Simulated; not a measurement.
The reference is ZnGeP$_{2}$ in the chalcopyrite structure (space group I-42d, No. 122).

```xyz
8
Lattice="-2.7499 2.7499 5.4224 2.7499 -2.7499 5.4224 2.7499 2.7499 -5.4224" Properties=species:S:1:pos:R:3 pbc="T T T"
Zn     0.0000     0.0000     0.0000
Zn     0.0000     2.7499     2.7112
Ge     0.0000     0.0000     5.4224
Ge     2.7499     0.0000     2.7112
P      1.3564     1.3750     6.7780
P      1.3750    -1.3564     4.0668
P      1.3936     1.3750     1.3556
P      1.3750     4.1063    -1.3556
```

Cartesian axes are those of the cell as printed.

Computed with Kohn–Sham DFT with the PBE functional, run with PAW and 420 eV plane waves, without spin-orbit coupling.

Base values:

| Quantity | Result |
|---|---|
| Shortest interatomic distance | 2.360 Å |
| Pressure | 0.00 GPa |

The change: the cell is stretched by 1.50 % along x with no lateral relaxation; the atoms relax in the strained cell.

### Question
How does this affect the energy relative to the base?

### Answer
The energy rises by 1.7 meV/atom.

### Question
Estimate the effect on the shortest interatomic distance.

### Answer
The shortest interatomic distance goes up by 0.0088 Å to 2.368 Å.

### Question
Predict the new pressure.

### Answer
The pressure (mean of the normal stresses, compression positive) goes from zero to -1.07 GPa.

No phonon test of stability was made.
